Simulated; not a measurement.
## SiC under a change: biaxial strain −1.50 %, plane normal [001], relaxed out of plane

Start from SiC in the zinc blende structure (space group F-43m, No. 216; a = 4.357 Å). Axes: x, y, z lie along the cube axes.

Now apply this change: compressive biaxial strain of 1.50 % in the plane normal to [001], as in epitaxy on a mismatched substrate; the out-of-plane cell vector and the atoms relax.

Level of theory: PBEsol, no spin-orbit coupling. k-mesh 13×13×13 (Γ-centred); smearing 0.05 eV (Fermi–Dirac).

The volume per atom drops by 0.204 Å³ (10.34 Å³ → 10.13 Å³) and the space group becomes I-4m2 (No. 119) (base: F-43m (No. 216)). The shortest interatomic distance decreases by 0.0122 Å (1.887 Å → 1.874 Å) and the energy rises by 6.4 meV/atom. The pressure (mean of the normal stresses, compression positive) rises by 4.54 GPa, from -0.01 GPa to 4.53 GPa and the band gap falls by 0.15 eV (1.24 eV → 1.09 eV). The gap character amounts to indirect, Γ → X and the smallest direct gap is still 4.45 eV. The electron mass changes from 0.62 mₑ along k, 0.22 mₑ across (at X) to 0.65 mₑ along k, 0.22 mₑ across (at X) and the valence-band top at Γ (three highest levels, from the VBM) goes from 0.00, 0.00, 0.00 eV to 0.00, 0.00, -0.18 eV. The valley order (the lowest conduction-band minima on the path, energy above the VBM, named in the base's zone) changes from X along ⟨100⟩ 1.24 eV to X along [010] 1.09 eV; X along [001] 1.33 eV and the out-of-plane strain is +1.04 %. The ratio −ε⊥/ε∥ is 0.69 and the mean in-plane stress (compression positive) comes out as +6.8 GPa.

Cost of the whole job for the changed cell (relaxation, final SCF and bands): very roughly 21 core-seconds.

Masses are band curvatures over ±0.01 Å⁻¹ around the edge. Along k means along the line from Γ to the band edge. No phonon test of stability was made. k-point labels follow each cell's own Brillouin zone.
